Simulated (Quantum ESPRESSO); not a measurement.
Checking a run of Quantum ESPRESSO on Cu₃AsS₄ (Pm, 8 atoms in the cell). The aim is a self-consistent single point with DFT, PBEsol, plane waves, PSlibrary PAW (PBE) pseudopotentials.

Input:

```fortran
&CONTROL
 calculation = 'scf'
 prefix = 'scf'
 outdir = './tmp/'
 pseudo_dir = './'
 tprnfor = .true.
 tstress = .true.
/
&SYSTEM
 ibrav = 0
 nat = 8
 ntyp = 3
 ecutwfc = 50
 ecutrho = 300
 occupations = 'smearing'
 smearing = 'marzari-vanderbilt'
 degauss = 0.0036749
 input_dft = 'pbesol'
/
&ELECTRONS
 conv_thr = 1.0e-11
/
ATOMIC_SPECIES
Cu    63.5460  Cu.pbe-dn-kjpaw_psl.1.0.0.UPF
As    74.9216  As.pbe-n-kjpaw_psl.1.0.0.UPF
S     32.0600  S.pbe-n-kjpaw_psl.1.0.0.UPF
ATOMIC_POSITIONS {crystal}
Cu    0.645000000    0.500000000    0.764000000
Cu    0.860000000    0.000000000    0.299000000
Cu    0.110000000    0.000000000    0.760000000
As    0.372000000    0.500000000    0.199000000
S     0.742000000    0.500000000    0.147000000
S     0.270000000    0.500000000    0.843000000
S     0.243000000    0.000000000    0.340000000
S     0.758000000    0.000000000    0.648000000
K_POINTS {automatic}
3 5 3  1 1 1
CELL_PARAMETERS {bohr}
  11.360389065     0.000000000     0.000000000
   0.000000000     7.514405228     0.000000000
  -0.461760248     0.000000000    11.684957086
```

Output (repeated stretches shortened):

```
     file Cu.pbe-dn-kjpaw_psl.1.0.0.UPF: wavefunction(s)  4S 3D renormalized
     file S.pbe-n-kjpaw_psl.1.0.0.UPF: wavefunction(s)  3S 3P renormalized

     Message from routine setup:
     using ibrav=0 with symmetry is DISCOURAGED, use correct ibrav instead
     G-vector sticks info
   [... lines left out ...]
         3        Cu     tau(   3) = (   0.0791086   0.0000000   0.7817133  )
         4        As     tau(   4) = (   0.3639113   0.3307283   0.2046855  )
         5        S      tau(   5) = (   0.7360250   0.3307283   0.1511998  )
         6        S      tau(   6) = (   0.2357350   0.3307283   0.8670846  )
         7        S      tau(   7) = (   0.2291802   0.0000000   0.3497139  )
         8        S      tau(   8) = (   0.7316611   0.0000000   0.6665135  )

     number of k points=    15  Marzari-Vanderbilt smearing, width (Ry)=  0.0037
                       cart. coord. in units 2pi/alat
        k(    1) = (   0.1666667   0.1511815   0.1686235), wk =   0.1777778
        k(    2) = (   0.1666667   0.1511815  -0.4795255), wk =   0.1777778
        k(    3) = (   0.1666667   0.1511815  -0.1554510), wk =   0.1777778
   [... 12 lines left out ...]

     Dense  grid:    87599 G-vectors     FFT dimensions: (  64,  45,  72)

     Smooth grid:    47615 G-vectors     FFT dimensions: (  54,  36,  54)

     Initial potential from superposition of free atoms

     starting charge      61.9990, renormalised to      62.0000
     Self-consistent Calculation

     iteration #  1     ecut=    50.00 Ry     beta= 0.70

     Threshold (ethr) on eigenvalues was too large:
     Diagonalizing with lowered threshold

     total energy              =   -1064.14566836 Ry
     estimated scf accuracy    <       0.28692045 Ry

     iteration #  2     ecut=    50.00 Ry     beta= 0.70

     total energy              =   -1064.06295640 Ry
     estimated scf accuracy    <       0.96078198 Ry

     iteration #  3     ecut=    50.00 Ry     beta= 0.70

     total energy              =   -1064.23558464 Ry
     estimated scf accuracy    <       0.31527541 Ry

   [... 14 blocks of this kind left out ...]

     iteration # 18     ecut=    50.00 Ry     beta= 0.70

     total energy              =   -1064.27657489 Ry
     estimated scf accuracy    <          1.1E-11 Ry

     iteration # 19     ecut=    50.00 Ry     beta= 0.70
     End of self-consistent calculation

     the Fermi energy is     7.2192 ev

!    total energy              =   -1064.27657489 Ry
     estimated scf accuracy    <          7.8E-12 Ry
     smearing contrib. (-TS)   =      -0.00004279 Ry
     internal energy E=F+TS    =   -1064.27653210 Ry

     convergence has been achieved in  19 iterations

     Forces acting on atoms (cartesian axes, Ry/au):

     atom    1 type  1   force =     0.00315695    0.00000000    0.00700651
     atom    2 type  1   force =    -0.00005485    0.00000000   -0.00102964
     atom    3 type  1   force =     0.00239756    0.00000000    0.00120741
     atom    4 type  2   force =    -0.00054055    0.00000000   -0.00599778
   [... lines left out ...]

     Total force =     0.022851     Total SCF correction =     0.000004

          total   stress  (Ry/bohr**3)                   (kbar)     P=      -12.84
  -0.00004482   0.00000000  -0.00000697           -6.59        0.00       -1.03
   0.00000000  -0.00014232   0.00000000            0.00      -20.94        0.00
  -0.00000697   0.00000000  -0.00007465           -1.03        0.00      -10.98

   JOB DONE.
```

Problem. Is anything amiss in this input, and did it matter?

Solution. Yes, slightly: the positions are typed to only 3 decimals, so the atoms sit a little off their intended places. The symmetry is not harmed here: the mirror planes at y = 0 and 1/2 survive the rounding, and the run has the same 15 k-points as with the full positions. The small changes in forces and stress come from the shifted atoms. To fix it, type the positions with all their digits. The run converged in 19 iterations without an error; against the sound input the free energy is nearly the same (within 1 meV/atom), the pressure moves little (-1.30 to -1.28 GPa) and the largest force goes from 0.384 to 0.374 eV/Å.

An input that runs soundly differs in these lines (not the only fix; some lines may just follow from the change or write a value another way):
```diff
-Cu    0.645000000    0.500000000    0.764000000
-Cu    0.860000000    0.000000000    0.299000000
-Cu    0.110000000    0.000000000    0.760000000
-As    0.372000000    0.500000000    0.199000000
-S     0.742000000    0.500000000    0.147000000
-S     0.270000000    0.500000000    0.843000000
-S     0.243000000    0.000000000    0.340000000
-S     0.758000000    0.000000000    0.648000000
+Cu    0.644850000    0.500000000    0.764010000
+Cu    0.860270000    0.000000000    0.298980000
+Cu    0.110430000    0.000000000    0.760320000
+As    0.371710000    0.500000000    0.199180000
+S     0.742200000    0.500000000    0.146850000
+S     0.269830000    0.500000000    0.843310000
+S     0.242750000    0.000000000    0.339700000
+S     0.757950000    0.000000000    0.647660000
```

With that input, the run converged in 19 iterations: free energy E − TS -14480.2204 eV; Fermi level (on the code's own zero) 7.22 eV; pressure -1.30 GPa; largest force (vector length) 0.384 eV/Å (DFT, PBEsol, plane waves, PSlibrary PAW (PBE) pseudopotentials).

On the sound input: the starting cell comes from a database of computed structures (which also holds hypothetical and non-ambient phases and stackings), without a prior relaxation at this level. Its lattice was rescaled by a random factor within 2.5 % of one. Spin polarisation is off. The run gives no clean gap (levels at the Fermi energy touch, overlap or are partly filled at this smearing), which alone does not show that the compound is a metal. Without a gap this mesh is coarse (it stands for a supercell whose shortest vector is 18 Å).
